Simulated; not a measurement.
## bcc Ti (high-temperature phase): cohesive energy by level of theory

No measured value is used here. Energies are relative to a spin-polarised free atom as each level converged it: a moment of about 4 μB under PBE, PBEsol and r²SCAN, and about 3.3 μB with fractional occupations under LDA. The real Ti atom's ground state is a triplet (2 μB of spin).

```csv
level (code),value (eV/atom),cell (Å³/atom)
LDA,6.37,15.85
PBE,[?],17.25
PBEsol,5.73,16.53
r²SCAN,4.53,17.21
```

Problem. Fill in the missing entries.

Solution. 
- PBE, value (eV/atom): 5.17

LDA, PBE, PBEsol, r²SCAN: symmetry holds this phase in the static calculation, where it need not be a minimum. Each level is taken at its own relaxed cell. Cutoffs differ between the levels. The program's density-functional and Hartree–Fock values are scalar-relativistic unless marked +SOC, with PAW data made under PBE.
